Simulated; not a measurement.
**Amorphous In24O41Nb2**

The cell was made by melting and quenching with the CHGNet potential and then relaxed with DFT. O atoms were pushed apart under 1.9 Å during the dynamics, to hinder bonds among them. The hot cell started wider than the set density and was brought back towards it in steps. It is the lowest in DFT energy of 2 quenches. It is a model cell: composition and starting density were chosen by hand, and all elements were melted together. No dispersion term was used.

Methods: PBE, scalar-relativistic without spin-orbit coupling; r2SCAN, scalar-relativistic without spin-orbit coupling; HSE06, scalar-relativistic without spin-orbit coupling. Geometry, pressure, stress and energy are those of the PBE run. Its sampling: a 2×2×2 Γ-centred mesh; Fermi-Dirac width 0.02 eV; no spin polarisation. Other functionals are single points at the zone centre (r2SCAN at 500 eV; exact exchange cut at the cell's faces), free to take moments where seeds were set. At PBE the levels at the filled edge of the gap are localised (band-tail or defect states).

The number of atoms in the cell is 67 and the density (held, not predicted) comes out as 6.32 g/cm^3. The volume per atom comes out as 14.11 Å³ and the pressure on a 2×2×2 Γ-centred mesh is -14.9 kbar. The largest force and stress component on that mesh (the relaxation ran on the zone centre alone) is 0.10 eV/Å and 1.5 GPa, the energy relative to bixbyite In2O3 + Nb2O5 (C2/m) (lowest mix at this level among the phases computed, not always the ambient ones) comes out as 130 meV/atom and the level gap on a 2×2×2 Γ-centred mesh (PBE) is 0.80 eV. The level gap at the zone centre (PBE) is 0.80 eV and the level gap at the zone centre (r2SCAN) comes out as 1.26 eV. The level gap at the zone centre (HSE06) comes out as 2.24 eV.

Cut-offs for bonds: In-In 3.12 Å, In-O 2.70 Å, In-Nb 3.12 Å, O-O 1.58 Å, O-Nb 2.53 Å, Nb-Nb 3.12 Å. Two cations that share two anions don't count as bonded, nor two that share one unless they lie closer than In-In 3.04 Å, In-Nb 3.04 Å, Nb-Nb 3.04 Å.

```
Quantity                                                           Value
---------------------------------  -------------------------------------
Mean coordination of In by anions            5.58 (10 with 5, 14 with 6)
Mean coordination of O             3.56 (1 with 2, 16 with 3, 24 with 4)
Mean coordination of Nb by anions                        6.00 (2 with 6)
Mean In-O bond                     2.224 Å (spread 0.121 Å, 134 counted)
Mean O-Nb bond                      2.063 Å (spread 0.218 Å, 12 counted)
```

Its density started from a set value of 6.32 g/cm³. Cooling (nominally 280 K/ps over its main leg) ran many orders faster than in experiment, which tends to leave more defects and strain. Values belong to this one cell and scatter from quench to quench. The volume was held where the preparation left it and the shape relaxed, at a PBE pressure of -1.5 GPa (tension). Stress components on the final sampling reach 1.5 GPa.
